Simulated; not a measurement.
For TiO2 (C2/m, No. 12, 12 atoms in the cell; start mp-554278; the bronze phase, TiO2(B), a known polymorph beside rutile and anatase), PBEsol (PAW) gives:

| Quantity | Result |
|---|---|
| equilibrium volume per atom | 11.81 Å³/atom |
| formation enthalpy | -3.132 eV/atom |

What does r²SCAN-D4 (plane waves, PAW) give for the same quantities?


- equilibrium volume per atom: 11.82 Å³/atom (is nearly the same)
- formation enthalpy: -3.381 eV/atom (moves by -0.249 eV/atom)

Changes are worked out from the printed values.

Unless a cell is named, each level is at its own relaxed cell (PBEsol 11.81, r²SCAN-D4 11.82 Å³/atom).

Caveats: the relaxation could not lower the start's symmetry, so the cell can be a saddle point above a distorted one (PBEsol, r²SCAN-D4). The program's density-functional and Hartree–Fock values are scalar-relativistic unless marked +SOC, with PAW data made under PBE.

A start named mp-… is a Materials Project structure, which need not be a measured phase.
